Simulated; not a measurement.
Point defect As on the Si site + 1 H in silicon

Calculation: PBE, PAW (plane waves to 420 eV). Set-up: 64-site cell; 2×2×2 shifted k-points; start: the Si site; H antibonding at the dopant; finite-size errors of tenths of an eV.

Neighbours after relaxation, in Å: of the As atom: Si 2.44, Si 2.44, Si 2.44, Si 2.44, H 2.53; of the H atom: Si 1.72, Si 2.46, Si 2.47, As 2.53, Si 2.64, Si 2.64, Si 2.66.

Formation energies E_f are those of the neutral cell. Chemical conditions: impurity bounded by its compound with the host (Δμ(Si) = 0.00 eV, Δμ(As) = -0.13 eV, Δμ(H) = 0.00 eV, bounded by SiAs2 (Pbam); H taken from its element, since no compound that bounds it was computed at this level; only phases computed here count, gases as isolated molecules at 0 K). Reference phases: As: rhombohedral As, H: H2 molecule in a box, Si: silicon.

| charge | moment (μB) | point group | largest move off a lattice site (Å) | E_f, impurity bounded by its compound with the host (eV) |
|---|---|---|---|---|
| 0 | not spin-polarised | Cs | 0.33 | 1.63 |

Point groups are those of the whole cell at tolerances of 0.03 and 0.1 Å ("near" where only the looser one holds); none is given for unsettled states.

Not the lowest form: the same atoms on another site or from another start ended lower, by 0.62 eV at charge 0. The formation energy and distances above are those of this configuration alone.
